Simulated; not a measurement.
Worked example: relaxation of the atoms of a (101) slab of ZrSe2 (cut from a parent of space group no. 164; 6 atoms in the cell).

Computed with PBE, PAW files (plane waves).

The change in words: atoms moved at random; relax: default → atoms; relax.f_tol: default → 0.03 eV/Å. Reference geometry:
```yaml
crystal:
  lattice:
    - [3.81115, 0.00000, 0.00000]
    - [1.90558, 7.20087, 0.00000]
    - [0.00000, 0.00000, 14.62730]
  atoms:
    - { symbol: Zr, position: [0.60761, 0.96086, 0.45491] }
    - { symbol: Zr, position: [0.24510, 0.73734, 0.65589] }
    - { symbol: Se, position: [0.20556, 0.84457, 0.34412] }
    - { symbol: Se, position: [0.45266, 0.29246, 0.37589] }
    - { symbol: Se, position: [0.78433, 0.62015, 0.54418] }
    - { symbol: Se, position: [0.07814, 0.06544, 0.57134] }
```

Reference input (self-consistent single point, DFT, PBE, plane waves, PAW files): kpoints.mp_grid.grid = 5 3 1; hamiltonian.xc = pbe; hamiltonian.pseudopotentials = {kind: paw} (the program's default PAW files); scf.occupations.method = gaussian; scf.occupations.width = 0.136 eV. This run's input differs from it in these lines:

Input:
```diff
@@ -6,8 +6,8 @@
   atoms:
-    - { symbol: Zr, position: [0.60761400, 0.96086500, 0.45491100] }
-    - { symbol: Zr, position: [0.24510300, 0.73734300, 0.65589400] }
-    - { symbol: Se, position: [0.20555600, 0.84457400, 0.34411900] }
-    - { symbol: Se, position: [0.45266000, 0.29246100, 0.37588800] }
-    - { symbol: Se, position: [0.78432800, 0.62015400, 0.54417800] }
-    - { symbol: Se, position: [0.07813900, 0.06544300, 0.57133600] }
+    - { symbol: Zr, position: [0.60548600, 0.95488100, 0.45495200] }
+    - { symbol: Zr, position: [0.25528600, 0.73464800, 0.65763900] }
+    - { symbol: Se, position: [0.20157800, 0.84511500, 0.34400100] }
+    - { symbol: Se, position: [0.45020900, 0.29256800, 0.37547100] }
+    - { symbol: Se, position: [0.78248600, 0.62538400, 0.54220200] }
+    - { symbol: Se, position: [0.07835400, 0.06824300, 0.57206100] }
 kpoints:
@@ -24,2 +24,4 @@
     width: 0.136
+relax:
+  f_tol: 0.03
 output:
```

The program printed (abridged):

```
   [... SCF lines of the steps left out ...]
relax step   1: F+E_penalty+E_count = -30246.49299049 eV  Δ(F+E_penalty+E_count) = +0.000e0 eV  max|allowed force component| = 2.122e0 eV/Å  Δτ_max = 0.0000 Å  (14 SCF iters, dr2 threshold 2.25e-5 eV, accepted)
relax step   2: F+E_penalty+E_count = -30247.33024059 eV  Δ(F+E_penalty+E_count) = -8.373e-1 eV  max|allowed force component| = 1.072e0 eV/Å  Δτ_max = 0.1949 Å  (7 SCF iters, dr2 threshold 1.00e-4 eV, accepted)
   [... lines left out ...]
relax step  17: F+E_penalty+E_count = -30250.66971655 eV  Δ(F+E_penalty+E_count) = -7.677e-3 eV  max|allowed force component| = 1.298e-1 eV/Å  Δτ_max = 0.0672 Å  (6 SCF iters, dr2 threshold 7.67e-6 eV, accepted)
relax step  18: F+E_penalty+E_count = -30250.67472097 eV  Δ(F+E_penalty+E_count) = -5.004e-3 eV  max|allowed force component| = 1.465e-2 eV/Å  Δτ_max = 0.0315 Å  (6 SCF iters, dr2 threshold 2.51e-6 eV, accepted)
relax step  19: F+E_penalty+E_count = -30250.67472155 eV  Δ(F+E_penalty+E_count) = -5.838e-7 eV  max|allowed force component| = 1.438e-2 eV/Å  Δτ_max = 0.0000 Å  (3 SCF iters, accepted)
Stability not checked: this state was not tested for a lower state beside it, because too few of the mixer's solves of this state at the end of the SCF gave a …
Free energy (F): -30250.674722 eV
Internal energy: -30250.674681 eV  (E = F + TS)
E sigma→0 (E₀):  -30250.674701 eV
Entropy (-TS):   -0.000040 eV (-0.007 meV/atom)
Fermi energy:    -0.167547 eV
--- Forces (eV/Å), atoms counted from 1 ---
  atom   1  Zr     0.00007203    -0.00539298    -0.00527016
  atom   2  Zr    -0.00093055     0.00117219     0.00512586
  atom   3  Se    -0.00003230     0.01437486    -0.00521491
  atom   4  Se     0.00038072    -0.00852851     0.00170526
  atom   5  Se    -0.00105539    -0.00641198     0.00270073
   [... lines left out ...]
    - { symbol: Se, position: [0.17244737487568246, 0.866192152473172, 0.3651008178936347] }
    - { symbol: Se, position: [0.41518151161338035, 0.380462348945163, 0.3940528319289812] }
    - { symbol: Se, position: [0.8269424138713017, 0.5578480559828748, 0.6224266080638187] }
    - { symbol: Se, position: [0.0994485617366131, 0.012229125948480203, 0.5872200073781413] }
```

The run converged. The slab rebuilt itself on the way: the second Zr atom, which started outermost on the upper face, sank below the upper Se atoms. The energy and gap belong to this rebuilt thin layer, not to a (101) face as cut.

Summary of the result:
* **Free energy E − TS (on the zero of these files)**: -30250.6747 eV
* **Gap on the k-point mesh**: 0.68 eV
* **Pressure averaged over the cell with its vacuum**: 0.06 GPa
* **Largest force (vector length)**: 0.015 eV/Å
* **Relaxation steps**: 19

The starting cell comes from a database of computed structures (which also holds hypothetical and non-ambient phases and stackings), without a prior relaxation at this level. The slab is cut from that crystal, and its faces start unrelaxed. Its atoms were displaced at random. For this run, on top of that: atoms moved at random. Spin polarisation is off, though cut faces can carry moments; a gap of a slab can lie between surface states. The two faces of this cut differ, and no dipole correction was used.

Cost on one core of a shared machine: roughly 3 min.
